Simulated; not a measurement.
System: interstitial Cl in fcc Rh (neutral cell). The step: one Cl atom jumps by itself; the atom moves 1.67 Å along (0.25, -0.25, -0.25) of the unit cell; the moving atom starts with neighbours 6 Rh at 2.14 Å and ends with 4 Rh at 2.04 Å. DFT values are from the program (plane-wave PAW, 420 eV unless said) in a cell of 32 host sites, spin-restricted, static, with no finite-size correction. Sites that were not tried may lie lower. For the PBE band: the saddle point's order was not checked, and it lies on a symmetry element of the cell, where a band can be held.

| Level | Forward barrier (eV) | Cost of the band or of the saddle's single point |
|---|---|---|
| CHGNet universal potential (has no charge state), its own band | 0.89 | - |
| PBE, a 2×2×2 k-point mesh shifted by half a step, band relaxed | 1.87 | about 40 core-minutes (a rough figure) |
| PBE, a 4×4×4 k-point mesh shifted by half a step, same geometries | 1.77 | about 9 core-minutes (a rough figure) |
| r2SCAN at 500 eV, a 2×2×2 k-point mesh shifted by half a step, same geometries | ___ | about 4 core-minutes (a rough figure) |

Question: Fill in the missing entries.

Answer: 
- r2SCAN at 500 eV, a 2×2×2 k-point mesh shifted by half a step, same geometries, Forward barrier (eV): 1.86

The program is an electronic-structure code.
